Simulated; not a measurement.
Consider this model of amorphous silicon (Si48).

```
CELL_PARAMETERS angstrom
      9.85252     0.00000     0.00000
      0.00000     9.85252     0.00000
      0.00000     0.00000     9.85252
ATOMIC_POSITIONS crystal
  Si 0.81891 0.26903 0.43545
  Si 0.04802 0.04461 0.77562
  Si 0.46891 0.06089 0.60718
  Si 0.10128 0.83321 0.88566
  Si 0.28885 0.55196 0.88334
  Si 0.34458 0.46522 0.22494
  Si 0.25115 0.42292 0.47506
  Si 0.96035 0.63070 0.84576
  Si 0.09500 0.41593 0.66069
  Si 0.15536 0.26125 0.83893
  Si 0.81182 0.08024 0.76680
  Si 0.66592 0.35468 0.27334
  Si 0.44843 0.42719 0.01340
  Si 0.78513 0.05324 0.52641
  Si 0.58382 0.74699 0.61084
  Si 0.98867 0.25602 0.26866
  Si 0.59184 0.92557 0.44948
  Si 0.81426 0.72421 0.19705
  Si 0.81251 0.27230 0.08857
  Si 0.44565 0.25546 0.28519
  Si 0.33138 0.78220 0.92801
  Si 0.16337 0.88838 0.22110
  Si 0.38410 0.85471 0.15082
  Si 0.49016 0.88669 0.78138
  Si 0.77120 0.94491 0.28115
  Si 0.31313 0.18446 0.47305
  Si 0.03911 0.68822 0.28352
  Si 0.00831 0.97317 0.54305
  Si 0.76245 0.70035 0.96148
  Si 0.75750 0.31507 0.83241
  Si 0.69441 0.92314 0.90019
  Si 0.12841 0.07917 0.36404
  Si 0.17247 0.64871 0.65807
  Si 0.85739 0.40584 0.62999
  Si 0.99345 0.73428 0.51519
  Si 0.07960 0.45894 0.97101
  Si 0.96701 0.90246 0.08402
  Si 0.10730 0.46486 0.21504
  Si 0.69088 0.06417 0.09268
  Si 0.38210 0.62798 0.52648
  Si 0.62830 0.51570 0.88761
  Si 0.67747 0.58469 0.33475
  Si 0.45379 0.66907 0.29792
  Si 0.38575 0.21773 0.91617
  Si 0.53966 0.25127 0.73397
  Si 0.45183 0.47572 0.71732
  Si 0.45429 0.08637 0.11075
  Si 0.78302 0.62249 0.55870
```

Method: PBE, scalar-relativistic without spin-orbit coupling (plane waves to 420 eV, PAW). Neutral PBE cell, which sets pressure and energy at the geometry relaxed on one k-point: sampling: a 2×2×2 Γ-centred mesh; Fermi-Dirac width 0.05 eV; no spin polarisation.

It comes from a melt-quench run on a machine-learned potential (CHGNet), relaxed afterwards by DFT. It is the lowest in DFT energy of 2 quenches. It is a model cell: composition and starting density were chosen by hand, and all elements were melted together. No dispersion term was used. A short ab initio anneal came between quench and relaxation. Its density started from a set value of 2.40 and ended at 2.34 g/cm³. Cooling (nominally 230 K/ps over its main leg) ran many orders faster than in experiment, which tends to leave more defects and strain. A cell of this size samples the disorder only roughly. The volume was free in the relaxation, at fixed shape.

Task: Give the pressure, the energy against reference phases and the spacing of the highest filled and lowest empty levels.

Result: 
- Pressure on a 2×2×2 Γ-centred mesh: 0.01 GPa
- Largest force and stress component on that mesh (the relaxation ran on one k-point at (1/4, 1/4, 1/4)): 0.32 eV/Å and 1.6 GPa
- Energy relative to silicon (lowest mix at this level among the phases computed, not always the ambient ones): 0.312 eV/atom
- Gap on a 2×2×2 Γ-centred mesh (PBE): none (by band count, the highest filled level lies 0.24 eV above the lowest empty one)

The levels at the Fermi energy are partly filled on this mesh. At the single k-point (1/4, 1/4, 1/4) used for the relaxation, a spacing of 0.33 eV stays open, so the closing depends on the k-points sampled in this small periodic cell. A closed spacing in one fast-quenched cell at PBE doesn't show the material to be a metal.

Neighbours within Si-Si 2.72 Å count as bonded.

A PBE run started with 1 μB on atoms that lack a bond or may hold spare charge lost its moments; other starts weren't tried.
